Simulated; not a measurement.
Input and output of a zone-centre phonon calculation for Ba2CuBrO2 (R-3m, 6 atoms in the cell).

Level of theory: LDA (PW92), default PAW files made with PBE (plane waves).

```yaml
crystal:
  lattice:
    - [2.16142, 1.24790, 9.81788]
    - [-2.16142, 1.24790, 9.81788]
    - [0.00000, -2.49580, 9.81788]
  atoms:
    - { symbol: Ba, position: [0.25155, 0.25155, 0.25155] }
    - { symbol: Ba, position: [0.74845, 0.74845, 0.74845] }
    - { symbol: Cu, position: [0.50000, 0.50000, 0.50000] }
    - { symbol: Br, position: [0.00000, 0.00000, 0.00000] }
    - { symbol: O, position: [0.56118, 0.56118, 0.56118] }
    - { symbol: O, position: [0.43882, 0.43882, 0.43882] }
```

Reference input (self-consistent single point, DFT, LDA (PW92), plane waves, default PAW files made with PBE): basis.ecutwfc = 420 eV; kpoints.mp_grid.grid = 7 7 7; hamiltonian.xc = lda; hamiltonian.pseudopotentials = {kind: paw} (the program's default PAW files); scf.occupations.method = fixed. This run's input differs from it in these lines:

Input:
```diff
@@ -14,3 +14,3 @@
 basis:
-  ecutwfc: 420.0 eV
+  ecutwfc: 210.0 eV
 kpoints:
@@ -22,6 +22,6 @@
   occupations: { method: fixed }
-output:
-  forces: true
-  eigenvalues: true
-  stress: true
+phonons:
+  method: dfpt
+  dielectric: true
+  rigid_motions: translations
```

Log, with long lists cut:

```
SCF iter   1: F=—  HF=-21907.035141 eV  |F-HF|=—  |Δ(HF+E_count)|=         —  Δρ=9.07e-2  dr2=7.16e0  ethr=1.77e-3  ⟨swp⟩=5.3  Hψ=12639  notcnv=0  defer=374
all-band conjugate gradients solve this SCF's bands
preconditioner: auto → Resta (q_TF=auto, 2.306 Å⁻¹)
SCF iter   2: F=—  HF=-21904.592073 eV  |F-HF|=—  |Δ(HF+E_count)|=    2.44e0  Δρ=6.88e-2  dr2=5.31e0  ethr=1.77e-3  ⟨swp⟩=3.2  Hψ=9221  notcnv=0  defer=363
   [... lines left out ...]
SCF iter   9: F=—  HF=-21903.627328 eV  |F-HF|=—  |Δ(HF+E_count)|=   2.72e-5  Δρ=6.73e-6  dr2=8.04e-8  ethr=5.73e-9  ⟨swp⟩=2.0  Hψ=4732  notcnv=0  defer=169
SCF iter  10: F=—  HF=-21903.627328 eV  |F-HF|=—  |Δ(HF+E_count)|=   2.80e-9  Δρ=3.02e-6  dr2=1.23e-8  ethr=1.39e-10  ⟨swp⟩=2.4  Hψ=4795  notcnv=0  defer=169
SCF iter  11: F=—  HF=-21903.627328 eV  |F-HF|=—  |Δ(HF+E_count)|=   2.00e-9  Δρ=2.44e-7  dr2=1.35e-10  ethr=2.13e-11  ⟨swp⟩=2.0  Hψ=4747  notcnv=0  defer=169
SCF iter  12: F=-21903.627328 eV  HF=-21903.627328 eV  |F-HF|=1.46e-11  |Δ(HF+E_count)|=    0.00e0  Δρ=1.37e-7  dr2=2.42e-11  ethr=1.00e-12  ⟨swp⟩=13.3  Hψ=21936  notcnv=0
SCF 1 converged in 12 iterations: F = -21903.627328 eV  dr2 = 2.42e-11
DFPT response loops at Γ: preconditioner auto → Resta (q_TF=auto, 2.306 Å⁻¹)  ε∞=4.9 (no band partly filled) …
── the response to a field inside a basis, on 8×8×8 k-points: an SCF that follows is theirs, and a resumed run solves both again ──
Crystal: 6 atoms, lattice volume = 158.887 Å³
Bands: 30, of which v1, the nominal top of the filled ones, is band 29 counted from 1 (28 counted from 0)
k-points: 60 of 512
Initial density: handed on by an earlier stage of this run
Initial wavefunctions: pseudopotential atomic-orbital guess (no wavefunctions were taken with the density)
Eigensolver: Dense (60 Hₖ)
   [... lines left out ...]
Free energy (F): -21903.627328 eV
Fermi energy:    5.408209 eV
   [... lines left out ...]
         -1.32      2             0.0000
         60.75      1             0.6385
         65.72      1             0.0463
   [... 10 lines left out ...]
  optical modes at Γ + LO–TO along q̂ = [0.0000, 0.0000, 1.0000]:
      ω (cm⁻¹)  modes    IR ((D/Å)²/amu)
         -1.32      2             0.0000
         60.75      2             1.2769
         89.11      2             3.2438
   [... 7 lines left out ...]
```

The run's two self-consistent calculations took 23 iterations together. 

Summary of the result:
Free energy E − TS (on the zero of these files): -21903.6273 eV
Top of the valence band (on the code's own zero): 5.41 eV
Gap on the k-point mesh: 2.46 eV
Zone-centre frequencies (cm⁻¹; negative means imaginary): -1, -1, 0, 0, 0, 61, 61, 89, 89, 97, 103, 130, 173, 173, 221, 221, 634, 681
ε∞ (xx, yy, zz; solved on 8×8×8 k-points, with the susceptibility summed on 12×12×12): 3.82, 3.82, 3.60
Born charges (mean of the diagonal, e; by the program's own estimate good to about 0.2 e, so the sign of Cu's mean is open): Ba 2.63, Ba 2.63, Cu -0.02, Br -1.31, O -1.97, O -1.97

The starting cell comes from a database of computed structures (which also holds hypothetical and non-ambient phases and stackings), without a prior relaxation at this level. Forces on the O atoms reach 0.41 eV/Å at 420 eV, so the frequencies aren't those of the equilibrium structure. Its lattice was rescaled by up to half a per cent. The cutoff is half the default of 420 eV, so the results aren't converged: at 420 eV the gap on the same mesh is 2.17 eV. The pair of modes at -1 cm⁻¹ lies too close to zero for its sign to show an instability. The frequencies listed for the zone centre hold no LO-TO term.

Cost on one core of a shared machine: roughly 20 min.
